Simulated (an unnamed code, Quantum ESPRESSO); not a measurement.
## One structure in several programs: HgF (I4/mmm, 4 atoms in the cell)

Self-consistent single point.

```
HgF
1.0
   -1.79874     1.79874     5.42997
    1.79874    -1.79874     5.42997
    1.79874     1.79874    -5.42997
Hg F
2 2
Direct
  0.88452   0.88452   0.00000
  0.11548   0.11548   0.00000
  0.68815   0.68815   0.00000
  0.31185   0.31185   0.00000
```

All programs got the same cell, k-point mesh and kind of occupations (some realise fixed ones as a very narrow smearing) (in the unnamed code's words: kpoints.mp_grid.grid = 9 9 9; scf.occupations.method = fixed); potentials, basis and cutoffs are each program's usual ones.

```
code                                                             model  pressure (GPa)  largest force (eV/Å)  gap on the mesh (eV)   cutoff
----------------  ----------------------------------------------------  --------------  --------------------  --------------------  -------
Quantum ESPRESSO  PBEsol, GBRV 1.5 ultrasoft (PBESOL) pseudopotentials            2.14                 0.058                 1.623    40 Ry
unnamed                                PBEsol, PAW files made with PBE            2.04                 0.056                 1.592  default
```

Gaps are read on the mesh. Another mesh or the band path gives a smaller gap, so these values are not converged in the mesh.

The spread over the programs that give each value: pressure within 0.10 GPa; largest force within 0.002 eV/Å; gap on the mesh within 0.031 eV.

The starting cell comes from a database of computed structures (which also holds hypothetical and non-ambient phases and stackings), without a prior relaxation at this level. Its lattice was rescaled by a random factor within 2.5 % of one. On the unnamed code's run: Spin-orbit coupling is off. Another mesh or the band path of this cell gives a smaller gap, so this value is not converged in the mesh.

Why do the programs differ, and what cannot be compared?

Differences of this kind can come from the potentials, where these differ, and from what each basis and cutoff leave unconverged. The valence holds different numbers of electrons (Quantum ESPRESSO 38, the unnamed code 54). The zero of total energies and Fermi levels follows the potentials and each program's conventions, so they are not compared here. The unnamed code's pressure is given at a fixed set of plane waves, as the other plane-wave codes print theirs; with its correction for the finite basis it is 2.30 GPa (the shift of 0.26 GPa shows how far the cutoff is from converged).

Keys are those of the unnamed code.
